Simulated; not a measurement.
Base system: Pt in the fcc (Cu type) structure (space group Fm-3m, No. 225; a = 3.972 Å; relaxed with 0.1 eV smearing). Axes: x, y, z lie along the cube axes.

The values are results of PBE (PAW; 420 eV plane waves; no SOC), earlier PAW set, not measurements.

A first run, uniaxial strain ε_xx = +1.04 %, gives secant values C11 ≈ 300 GPa and C12 ≈ 210 GPa from its stress. A second run applies isotropic strain +1.23 %.

### Question
What does linear elasticity predict for the bulk modulus −ΔP/(ΔV/V₀) in the second run, and what does the run give?

### Answer
Linear elasticity: (C11 + 2 C12)/3 = 240 GPa. The run gives 220 GPa; any difference comes from nonlinear terms at these strains and numerical noise.

Whether these cells are dynamically stable was not tested. All final runs are without spin polarisation. Pt lies near a magnetic instability that expansion can trigger; it was not tested.
